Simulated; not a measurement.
# A computed series for MgS: response to strain

The parent structure is MgS in the rock salt structure (space group Fm-3m, No. 225; a = 5.230 Å). Axes: x, y, z lie along the cube axes.

Strains are applied to the cell and any free atomic positions relax; under biaxial strain the out-of-plane vector relaxes too; under stress the whole cell relaxes.

All numbers come from PBE (plane waves to 420 eV, PAW, no spin-orbit coupling).

| change | band gap | gap character | space group |
|---|---|---|---|
| base | 2.76 eV | indirect, Γ → X | Fm-3m (No. 225) |
| biaxial strain −0.27 %, plane normal [110], relaxed out of plane | 2.74 eV | indirect, Γ → X | Immm (No. 71) |
| biaxial strain +1.18 %, plane normal [111], relaxed out of plane | 2.61 eV | indirect, Γ → F | R-3m (No. 166) |
| isotropic strain −2.62 % | 2.92 eV | indirect, Γ → X | Fm-3m (No. 225) |
| isotropic strain +0.81 % | 2.71 eV | indirect, Γ → X | Fm-3m (No. 225) |
| uniaxial strain ε_xx = +4.29 % | 2.51 eV | indirect, Γ → X | I4/mmm (No. 139) |
| uniaxial strain ε_zz = −3.88 % | 2.66 eV | indirect, Γ → M | I4/mmm (No. 139) |
| tensor shear ε_xz = −0.87 % | 2.67 eV | indirect, Γ → X | Immm (No. 71) |
| tensor shear ε_yz = +1.93 % | 2.53 eV | indirect, Γ → X | Immm (No. 71) |
| uniaxial stress, 5 GPa tension along x | 2.45 eV | indirect, Γ → X | I4/mmm (No. 139) |

Stability under load was not tested beyond the relaxation. k-point labels follow each cell's own Brillouin zone.

The program is a code for electronic structure.
